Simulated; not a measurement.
A 53-atom cell of W vacancy + Ta on the W site in bcc W, charge 0, off equilibrium (a step of a relaxation). Level of theory: PBE, PAW (plane waves to 420 eV). 4×4×4 shifted k-points, no spin polarisation. The relaxation began from host sites. No random moves were made, so the site's symmetry is held.

```
53
Lattice="9.553 0.000 0.000 0.000 9.553 0.000 0.000 0.000 9.553" Properties=species:S:1:pos:R:3 pbc="T T T"
Ta     1.592     1.592     1.592
W      0.000     0.000     3.184
W      1.592     1.592     4.776
W      0.000     0.000     6.369
W      1.592     1.592     7.961
W      0.000     3.184     0.000
W      1.592     4.776     1.592
W      0.000     3.184     3.184
W      1.592     4.776     4.776
W      0.000     3.184     6.369
W      1.592     4.776     7.961
W      0.000     6.369     0.000
W      1.592     7.961     1.592
W      0.000     6.369     3.184
W      1.592     7.961     4.776
W      0.000     6.369     6.369
W      1.592     7.961     7.961
W      3.184     0.000     0.000
W      4.776     1.592     1.592
W      3.184     0.000     3.184
W      4.776     1.592     4.776
W      3.184     0.000     6.369
W      4.776     1.592     7.961
W      3.184     3.184     0.000
W      4.776     4.776     1.592
W      3.184     3.184     3.184
W      4.776     4.776     4.776
W      3.184     3.184     6.369
W      4.776     4.776     7.961
W      3.184     6.369     0.000
W      4.776     7.961     1.592
W      3.184     6.369     3.184
W      4.776     7.961     4.776
W      3.184     6.369     6.369
W      4.776     7.961     7.961
W      6.369     0.000     0.000
W      7.961     1.592     1.592
W      6.369     0.000     3.184
W      7.961     1.592     4.776
W      6.369     0.000     6.369
W      7.961     1.592     7.961
W      6.369     3.184     0.000
W      7.961     4.776     1.592
W      6.369     3.184     3.184
W      7.961     4.776     4.776
W      6.369     3.184     6.369
W      7.961     4.776     7.961
W      6.369     6.369     0.000
W      7.961     7.961     1.592
W      6.369     6.369     3.184
W      7.961     7.961     4.776
W      6.369     6.369     6.369
W      7.961     7.961     7.961
```

Q: Which atoms (counted from 1) feel the largest forces, and how much energy is released by the end of this relaxation?

A: 
```
atom     Fx     Fy     Fz  size (eV/Å)
----  -----  -----  -----  -----------
Ta1   -0.58  -0.58  -0.58         1.01
W4     0.00   0.00   0.49         0.49
W12    0.00   0.49   0.00         0.49
W36    0.49   0.00   0.00         0.49
W26    0.27   0.27   0.27         0.47
```
Relaxation lowers the energy by 0.12 eV.
